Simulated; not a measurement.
## Carrier properties of ZnO under load (space group I-4m2)

```yaml
crystal:
  lattice:
    - [0.00000, 2.26005, 2.31387]
    - [2.26005, 0.00000, 2.31387]
    - [2.26005, 2.26005, 0.00000]
  atoms:
    - { symbol: Zn, position: [0.00000, 0.00000, 0.00000] }
    - { symbol: O, position: [0.75000, 0.75000, 0.75000] }
```

These are r2SCAN with spin-orbit coupling, rigid bands (plane waves, PAW) values and carry that method's errors. Condition of this run: uniaxial stress zz = -1 GPa (compression positive) (the target of the relaxation). Cell: cell and atoms relaxed with r2SCAN, then loaded as said.

| Item | Result |
|---|---|
| band gap | 1.09 eV |
| electron conductivity mass (300 K, dilute) | 0.193 (x), 0.193 (y), 0.200 (z) mₑ |
| hole conductivity mass (300 K, dilute) | 1.61 (x), 1.61 (y), 1.69 (z) mₑ |
| effective density of states N_c (300 K) | 2.1e18 cm⁻³ |
| effective density of states N_v (300 K) | 7.0e19 cm⁻³ |
| density-of-states mass, electrons | 0.190 mₑ |
| density-of-states mass, holes | 1.98 mₑ |
| Seebeck coefficient, n-type 1e19 cm⁻³, 300 K | -111 μV/K |
| best n-type power factor at 300 K for τ = 10 fs (best axis; densities from 1e16 to 1e21 cm⁻³ tried, whether or not they can be reached) | 1.69 μW/(cm·K²) at 1e19 cm⁻³ |
| Seebeck coefficient, p-type 1e19 cm⁻³, 300 K | 439 μV/K |

Rigid bands; masses and Seebeck coefficients take one relaxation time τ for all states and one kind of carrier; polarons and phonon drag are left out.

This is zinc-blende ZnO stretched along z; the load lowers its cubic symmetry to I-4m2. The form stable at room temperature and pressure is wurtzite (space group No. 186).
